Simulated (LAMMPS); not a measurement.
One boundary with several potentials: a symmetric tilt boundary about [001] in Al (fcc), boundary plane (910) of one grain on (9-10) of the other, Σ41.

Models:
- EAM-type Al_jnp.eam: classical force field (static), pair style eam, file Al_jnp.eam (LAMMPS); Jacobsen, Norskov and Puska, Phys Rev B, 35, 7423 (1987)
- EAM-type Al_mm.eam.fs: classical force field (static), pair style eam/fs, file Al_mm.eam.fs (LAMMPS)
- EAM-type NiAlH_jea.eam.alloy: classical force field (static), pair style eam/alloy, file NiAlH_jea.eam.alloy (LAMMPS); Moody and Baskes, Modell Sim Mater Sci Eng, 3, 289-307 (1995)

| potential | energy | excess volume | lattice constant |
|---|---|---|---|
| EAM-type Al_jnp.eam | 0.474 J/m² | 0.14 Å | 3.988 Å |
| EAM-type Al_mm.eam.fs | 0.436 J/m² | 0.35 Å | 4.045 Å |
| EAM-type NiAlH_jea.eam.alloy | 0.218 J/m² | 0.44 Å | 4.050 Å |

Caution: the potential EAM-type NiAlH_jea.eam.alloy is made for Ni, Ni3Al and hydrogen in them.

Caution (row EAM-type NiAlH_jea.eam.alloy): the lowest energy was reached by under three starts, so a lower structure may have been missed.
